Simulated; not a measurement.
A structure of Y-slab on PtSe2 (a run towards one local minimum of the spacing) (PtSe2 octahedral (1T); the planes next to the gap being Se below and Y above; layers strained to one cell) off equilibrium:

```xyz
7
Lattice="3.7067 0.0000 0.0000 -1.8534 3.2101 0.0000 0.0000 0.0000 31.9500" Properties=species:S:1:pos:R:3 pbc="T T T"
Se     1.8534     1.0700     9.0000
Pt     0.0000     0.0000    10.3100
Se     0.0000     2.1401    11.6200
Y      0.0000     0.0000    14.5200
Y      1.8534     1.0700    17.3300
Y      0.0000     0.0000    20.1400
Y      1.8534     1.0700    22.9500
```

These are PBE (plane waves to 420 eV, PAW) values and carry that method's errors. No spin–orbit coupling. Its k-point mesh 15×15×1, Fermi–Dirac width 0.05 eV. A dipole correction is on.

### Question
What forces act on the atoms (eV/Å, in the order given)?

### Answer
```
atom     Fx     Fy      Fz
----  -----  -----  ------
Se1   0.000  0.000  -0.451
Pt2   0.000  0.000  -0.068
Se3   0.000  0.000   1.329
Y4    0.000  0.000  -0.725
Y5    0.000  0.000  -0.168
Y6    0.000  0.000   0.203
Y7    0.000  0.000  -0.120
```
